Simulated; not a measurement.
A set of related cells and their size of the site moment on Fe.

Cell A: a stack of composition FeIr8 built on Ir (fcc, Fm-3m) (111), with 8 atoms on that crystal's sites, 9 atoms, hexagonal cell of 2.74 Å (6.5 Å²), symmetry P3m1 within 0.02 Å, 17.7 Å thick under 16 Å of vacuum, in-plane vectors held at the crystal's, which may strain the added film; planes from bottom to top: Ir × 8 | Fe, its two faces unlike (dipole correction applied); spin state with PBE: net moment 2.9 μB a cell, k-point mesh 19×19×1.
```xyz
9
Lattice="2.7375 0.0000 0.0000 1.3688 2.3708 0.0000 0.0000 0.0000 33.7301" Properties=species:S:1:pos:R:3 pbc="T T T"
Ir     1.3688     0.7903     8.0464
Ir     2.7375     1.5805    10.2341
Ir     0.0000     0.0000    12.4554
Ir     1.3688     0.7903    14.6970
Ir     2.7375     1.5805    16.9335
Ir     0.0000     0.0000    19.1667
Ir     1.3688     0.7903    21.3907
Ir     2.7375     1.5805    23.6587
Fe     0.0000     0.0000    25.7324
```

Cell B: a stack of composition Fe2Ir16 built on Ir (fcc, Fm-3m) (111), with 16 atoms on that crystal's sites, 18 atoms, oblique cell of 5.48 × 2.74 Å (13.0 Å²), symmetry Cm within 0.02 Å, 17.7 Å thick under 16 Å of vacuum, in-plane vectors held at the crystal's, which may strain the added film; planes from bottom to top: Ir2 × 8 | Fe2, its two faces unlike (dipole correction applied); spin state with PBE: moments up on 1 and down on 1 atoms, net moment 0.0 μB a cell, k-point mesh 10×19×1.
```
FeIr8
1.0
    5.47502     0.00000     0.00000
    1.36876     2.37076     0.00000
    0.00000     0.00000    33.73013
Ir Fe
16 2
Cartesian
  1.36979   0.78886   8.04865
  4.10730   0.78886   8.04865
  5.47567   1.57965  10.23526
  2.73816   1.57965  10.23526
  0.00042  -0.00065  12.45776
  2.73793  -0.00065  12.45776
  1.36898   0.78982  14.69837
  4.10649   0.78982  14.69837
  5.47555   1.58028  16.93400
  2.73804   1.58028  16.93400
  0.00232  -0.00094  19.16758
  2.73984  -0.00094  19.16758
  1.36691   0.79198  21.39497
  4.10442   0.79198  21.39497
  5.46452   1.58716  23.67814
  2.72700   1.58716  23.67814
  0.00719  -0.00389  25.70013
  2.74470  -0.00389  25.70013
```
Directions of the spins with PBE, in the order of the atoms (0 for none): 0 0 0 0 0 0 0 0 0 0 0 0 0 0 0 0 - +.

Computed with an electronic-structure code (plane waves, PAW), its PAW set soft_1, cutoff 420 eV, 500 eV for r2SCAN. The structures are at rest with PBE, within the held lattices; other levels are single points on them. Neutral cells; Fermi-Dirac smearing of at most 0.10 eV in the solids, energies taken to zero width. The lattices are those relaxed with PBE or held as stated, so at other levels the solids can be strained, which adds to the spread. Cells are local rest points, mostly with their start's symmetry. The runs are scalar-relativistic, without spin-orbit coupling. No search over spin orders was made beyond those shown. Values are for these cell sizes. A dispersion term ran beside these levels; it doesn't touch the electrons. Spin density integrated in a sphere around each atom; mean over the atoms, with the range where they differ.

Values (μB):

```
system   PBE  r2SCAN
------  ----  ------
A       2.84    3.23
B       2.73    3.18
```

With PBE the value of A exceeds that of B by 0.11 μB. With r2SCAN the value differs by no more than 0.05 μB between the cells.

The program is an electronic-structure code.
